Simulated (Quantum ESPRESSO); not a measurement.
A user runs Quantum ESPRESSO on Al2Si2O7 (C2/c, 22 atoms in the cell) and asks whether the run is sound. The aim is a self-consistent single point with DFT, PBEsol, plane waves, GBRV 1.5 ultrasoft (PBESOL) pseudopotentials.

Cell that was meant: a = 5.1513 Å, b = 5.1513 Å, c = 9.3952 Å, α = 104.19°, β = 104.19°, γ = 95.93°.

Part of the input:

```fortran
Al    26.9815  al_pbesol_v1.uspp.F.UPF
Si    28.0850  si_pbesol_v1.uspp.F.UPF
O     15.9990  o_pbesol_v1.2.uspp.F.UPF
CELL_PARAMETERS {bohr}
   3.449349221    -3.825999983     0.000000000
   3.449349221     3.825999983     0.000000000
  -3.438931161     0.000000000     8.743167515
ATOMIC_POSITIONS {crystal}
Al    0.601320000    0.750000000    0.978570000
Al    0.398680000    0.250000000    0.021430000
```

Output (repeated stretches shortened):

```
     Message from routine setup:
     using ibrav=0 with symmetry is DISCOURAGED, use correct ibrav instead
     G-vector sticks info
   [... lines left out ...]
        k(    1) = (   0.0000000   0.0000000   0.0000000), wk =   0.0185185
        k(    2) = (   0.0000000   0.0000000   0.1963948), wk =   0.0370370
        k(    3) = (   0.1244519   0.1122003   0.0489504), wk =   0.0740741
   [... 31 lines left out ...]

     Dense  grid:    11065 G-vectors     FFT dimensions: (  24,  24,  48)

     Smooth grid:     7913 G-vectors     FFT dimensions: (  24,  24,  40)

     Initial potential from superposition of free atoms

     starting charge     111.9880, renormalised to     112.0000
     Self-consistent Calculation

     iteration #  1     ecut=    40.00 Ry     beta= 0.70

---- Real-time Memory Report at c_bands before calling an iterative solver
            88 MiB given to the printing process from OS
            55 MiB allocation reported by mallinfo(arena+hblkhd)
------------------

     total energy              =    -379.42164665 Ry
     estimated scf accuracy    <      27.97124178 Ry

     iteration #  2     ecut=    40.00 Ry     beta= 0.70

---- Real-time Memory Report at c_bands before calling an iterative solver
   [... lines left out ...]

---- Real-time Memory Report at c_bands before calling an iterative solver
           123 MiB given to the printing process from OS
            87 MiB allocation reported by mallinfo(arena+hblkhd)
------------------

     total energy              =    -384.76848233 Ry
     estimated scf accuracy    <       0.00000012 Ry

     iteration #  8     ecut=    40.00 Ry     beta= 0.70

---- Real-time Memory Report at c_bands before calling an iterative solver
           123 MiB given to the printing process from OS
            88 MiB allocation reported by mallinfo(arena+hblkhd)
------------------
     End of self-consistent calculation

     highest occupied, lowest unoccupied level (ev):    60.1632   68.8002

!    total energy              =    -384.76848235 Ry
     estimated scf accuracy    <          4.0E-09 Ry

     convergence has been achieved in   8 iterations

     Forces acting on atoms (cartesian axes, Ry/au):

     atom    1 type  1   force =     0.91136072    0.01837611    0.75335568
     atom    2 type  1   force =    -0.91136072   -0.01837611   -0.75335568
     atom    3 type  1   force =    -0.91136072    0.01837611   -0.75335568
     atom    4 type  1   force =     0.91136072   -0.01837611    0.75335568
     atom    5 type  2   force =    -0.23643722   -0.05297876    0.38281990
   [... lines left out ...]

     Total force =    16.885778     Total SCF correction =     0.000112

          total   stress  (Ry/bohr**3)                   (kbar)     P=   124297.34
   0.81754612  -0.00000000  -0.04237113       120265.19       -0.00    -6233.01
   0.00000000   0.89090558   0.00000000            0.00   131056.74        0.00
  -0.04237113   0.00000000   0.82641666        -6233.01        0.00   121570.09

   JOB DONE.
```

Is this run sound? If not, what is wrong?

The run is not sound. The fault is this: cell lengths typed in angstrom where bohr is read. 1 bohr is 0.529 Å, so a mix-up scales every length by 1.89 or 0.529 and the volume by 6.75 or 0.148. To fix it, give the lengths in the unit that the key or card expects. The run converged in 8 iterations without an error; against the sound input the free energy rises by 82.9 eV/atom, the pressure goes from 3.12 to 12430 GPa, the largest force goes from 0.232 to 156.9 eV/Å and the gap on the mesh goes from 5.238 to 8.637 eV.

The sound input it was made from differs as follows (other fixes are possible):
```diff
-CELL_PARAMETERS {bohr}
-   3.449349221    -3.825999983     0.000000000
-   3.449349221     3.825999983     0.000000000
-  -3.438931161     0.000000000     8.743167515
+CELL_PARAMETERS {angstrom}
+   3.449350000    -3.826000000     0.000000000
+   3.449350000     3.826000000     0.000000000
+  -3.438932000     0.000000000     8.743167000
```

With that input, the run converged in 12 iterations: free energy E − TS -7058.4689 eV; top of the valence band (on the code's own zero) 4.99 eV; gap on the k-point mesh 5.24 eV; pressure 3.12 GPa; largest force (vector length) 0.232 eV/Å (DFT, PBEsol, plane waves, GBRV 1.5 ultrasoft (PBESOL) pseudopotentials).

On the sound input: the starting cell comes from a database of computed structures (which also holds hypothetical and non-ambient phases and stackings), without a prior relaxation at this level. With a pressure of about 3 GPa the cell is away from its equilibrium volume at this level.
